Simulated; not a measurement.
Start of a relaxation of ZrS2 on ZrS2 on ZrS2 (ZrS2 octahedral (1T); facing atoms over hollows or bridges):

```yaml
crystal:
  lattice:
    - [3.64892, 0.00000, 0.00000]
    - [-1.82446, 3.16006, 0.00000]
    - [0.00000, 0.00000, 32.90000]
  atoms:
    - { symbol: S, position: [0.66667, 0.33333, 0.27356] }
    - { symbol: Zr, position: [0.00000, 0.00000, 0.31763] }
    - { symbol: S, position: [0.33333, 0.66667, 0.36170] }
    - { symbol: S, position: [0.00000, 0.00000, 0.45593] }
    - { symbol: Zr, position: [0.66667, 0.33333, 0.50000] }
    - { symbol: S, position: [0.33333, 0.66667, 0.54407] }
    - { symbol: S, position: [0.66667, 0.33333, 0.63830] }
    - { symbol: Zr, position: [0.00000, 0.00000, 0.68237] }
    - { symbol: S, position: [0.33333, 0.66667, 0.72644] }
```

These are PBE+D3(BJ) (plane waves to 420 eV, PAW) values and carry that method's errors. Spin–orbit coupling is left out. Its k-point mesh 9×9×1, Fermi–Dirac width 0.01 eV. A dipole correction is on.

Held fixed: the whole cell; free forces relaxed under 0.012 eV/Å.

What does it relax into, and how much energy is released?

The energy falls by 0.019 eV, and the end has space group P3m1, which the start had and the run cannot lower; the largest move of an atom within the cell is 0.204 Å (S7).

```yaml
crystal:
  lattice:
    - [3.64892, 0.00000, 0.00000]
    - [-1.82446, 3.16006, 0.00000]
    - [0.00000, 0.00000, 32.90000]
  atoms:
    - { symbol: S, position: [0.66667, 0.33333, 0.27939] }
    - { symbol: Zr, position: [0.00000, 0.00000, 0.32370] }
    - { symbol: S, position: [0.33333, 0.66667, 0.36788] }
    - { symbol: S, position: [0.00000, 0.00000, 0.45583] }
    - { symbol: Zr, position: [0.66667, 0.33333, 0.50000] }
    - { symbol: S, position: [0.33333, 0.66667, 0.54417] }
    - { symbol: S, position: [0.66667, 0.33333, 0.63210] }
    - { symbol: Zr, position: [0.00000, 0.00000, 0.67630] }
    - { symbol: S, position: [0.33333, 0.66667, 0.72062] }
```
